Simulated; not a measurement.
A stack in vacuum: 2 layers of PtSe2, twisted by 32.2° from the antiparallel setting (PtSe2 octahedral (1T)).

The numbers are results of PBE+D3(BJ) (plane waves to 420 eV, PAW), not measurements. No spin–orbit coupling; PBE gaps are too small against experiment. Its k-point mesh 3×3×1, Fermi–Dirac width 0.01 eV. A dipole correction is on.

Problem. Predict its spacing, binding and gap.

Solution. 
```
Quantity                                                                          Value
---------------------------------------------------------------------  ----------------
gap between facing atomic planes                                                 3.04 Å
step of the vacuum level across the stack (top less bottom)                     0.00 eV
interaction energy of the frozen layers                                    -24.9 meV/Å²
interaction energy without the D3 term at this geometry                     +5.1 meV/Å²
PBE gap over the mesh and listed points off it                                  0.76 eV
valence and conduction edges under the vacuum level of the lower face  5.12 and 4.37 eV
```
